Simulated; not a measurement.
Base system: ZrO$_{2}$ (space group P4_2/nmc, No. 137; a = 3.584 Å, c = 5.177 Å).

The other end (x = 1) is HfO2 (space group P4_2/nmc, No. 137): 10.96 Å³/atom, gap 4.57 eV; this end may not be an ambient phase.

Calculations: PBEsol, without spin-orbit coupling.

Before the change:

| Property | Result |
|---|---|
| Band gap | 4.00 eV |
| Volume per atom | 11.09 Å³ |

It is then changed as follows: Hf replaces 25.0 % of the Zr, ordered in a cell of 12 atoms (starting symmetry I-42m) and fully relaxed.

Starting cell:

```xyz
12
Lattice="-3.5809 -3.5809 0.0000 -3.5809 3.5809 0.0000 3.5809 0.0000 -5.1720" Properties=species:S:1:pos:R:3 pbc="T T T"
Zr     0.0000     0.0000     0.0000
Zr    -3.5809     0.0000     0.0000
Hf    -1.7905     1.7905    -2.5860
Zr    -1.7905    -1.7905    -2.5860
O      0.0000    -1.7905    -4.1300
O      0.0000     1.7905    -4.1300
O     -3.5809     1.7905    -1.5440
O     -3.5809    -1.7905    -1.5440
O     -1.7905     0.0000    -3.6280
O      1.7905     0.0000    -3.6280
O     -1.7905     0.0000    -1.0420
O     -5.3714     0.0000    -1.0420
```

### Question
What happens to the band gap, gap character and volume per atom?

### Answer
The band gap grows by 0.117 eV (4.00 eV → 4.11 eV); the gap character (in this cell's own zone, which can be folded) comes out as indirect, S₀–Γ (33 % along) → Γ; the volume per atom drops by 0.033 Å³, from 11.09 Å³ to 11.05 Å³.

Each cell is one ordered arrangement of few atoms, which overstates ordering effects compared with a random alloy. With Hf present, leaving out spin-orbit coupling can change the band edges. Whether these cells are dynamically stable was not tested. This is not the structure that ZrO2 has at room temperature and ambient pressure. This is not the structure that HfO2 has at room temperature and ambient pressure. k-point labels follow each cell's own Brillouin zone.
